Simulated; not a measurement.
Lattice thermal conductivity (direction average) of AlSb in the zinc blende structure from the linearised phonon Boltzmann equation (three-phonon plus isotope scattering), PBEsol; third-order constants from a 54-atom supercell out to 5.6 Å, harmonic mesh 6×6×6, k mesh 6×6×6, scattering mesh 15×15×15. Dynamical quadrupoles are not included in the interpolation of the phonons between the solved wave vectors. Spin-orbit coupling is not included. Unless called populations, κ holds the coherence term between modes besides the Boltzmann populations.

```tsv
T (K)	κ (W/m/K)
200	116
250	101
300	89.8
400	74.1
500	63.4
600	55.5
800	?
```

Fit a power law y = A x^b to κ (y) against T (x) over the rows shown, predict the withheld row, and say how far to trust it.

With u = ln x and v = ln y, the means are 5.854 and 4.390, Σ(u−ū)(v−v̄) = -0.5943 and Σ(u−ū)² = 0.8856, so the slope is -0.671 and the intercept 8.318. The largest residual of the fit is 1.1. At x = 800 it predicts 46.2; the computed value is 44.7, so the extrapolation misses by +1.5 (+3.3 %). The form of the fit is imposed, not derived, and one withheld row is a single test of it.

Computed at 300 K against measurement: lattice thermal conductivity 89.8 computed, 56 measured W/(m K) (+60 %; Cormac Toher, Corey Oses, Jose J. Plata et al., Physical Review Materials (2017), arXiv:1611.05714).  

Four-phonon, boundary and defect scattering are left out; adding them would lower the computed value.

The crystal is held in this phase throughout; melting and phase transitions are not modelled.

The PAW data sets were generated under PBE and serve the other functionals too.
